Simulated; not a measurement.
## Be: tensor shear ε_xz = +1.71 %

Start from Be in the hcp (Mg type) structure (space group P6_3/mmc, No. 194; a = 2.263 Å, c = 3.566 Å; relaxed with 0.1 eV smearing). Axes: x lies along a and z along c of the hexagonal cell.

It is then changed as follows: tensor shear ε_xz = +1.71 % (engineering shear γ = 0.0342); the atoms relax in the strained cell.

All numbers come from PBE (plane waves to 420 eV, PAW, without spin-orbit coupling). Γ-centred 29×29×16 mesh, Fermi–Dirac width 0.1 eV.

* **Volume per atom**: 7.90 Å³ (base 7.91 Å³)
* **Space group**: C2/c (No. 15) (base P6_3/mmc (No. 194))
* **Shortest interatomic distance**: 2.180 Å (base 2.211 Å)
* **Energy relative to the base (free energy F)**: +4.8 meV/atom
* **Pressure (mean of the normal stresses, compression positive)**: 0.1 GPa (base 0.0 GPa)
* **Band gap**: zero (base zero)
* **Stress (xx, yy, zz, yz, xz, xy; compression positive)**: (-0.1, 0.0, 0.4, 0.0, -5.7, 0.0) GPa

No phonon test of stability was made.

The program is a quantum-chemistry and plane-wave code.
